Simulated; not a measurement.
Take TlI in the CsCl type structure (space group Pm-3m, No. 221; a = 4.2861 Å; a model cell) as the base.

(Cell as relaxed with PBE.)

Levels (PAW): PBE (420 eV, scalar-relativistic without spin-orbit coupling); r2SCAN (500 eV, no SOC).

Each level relaxes its own structure.

```csv
base,PBE,r2SCAN
volume per atom,39.37 Å³,38.25 Å³
lattice parameter a,4.286 Å,4.245 Å
band gap,1.82 eV,2.08 eV
```

It is then changed as follows: the cell is scaled by 0.9625 in all directions, atoms relaxed at fixed cell.

| quantity | PBE | r2SCAN |
|---|---|---|
| band gap | 1.42 eV | 1.62 eV |
| pressure | 25.4 kbar | 30.6 kbar |
| gap character | indirect, Γ–R (35 % along) → R | indirect, X → R |
| energy relative to the base (free energy F) | +30 meV/atom | +35 meV/atom |

PBE's band gap lies 0.20 eV below r2SCAN's; PBE's pressure lies 5.2 kbar below r2SCAN's; they disagree on the gap character; PBE's energy relative to the base lies 5.3 meV/atom below r2SCAN's. Neither level is exact; r2SCAN is the comparison here, not a measurement.

With I and Tl present, leaving out spin-orbit coupling can change the band edges. The cells carry an imposed strain or load. Stability against distortions was not tested.
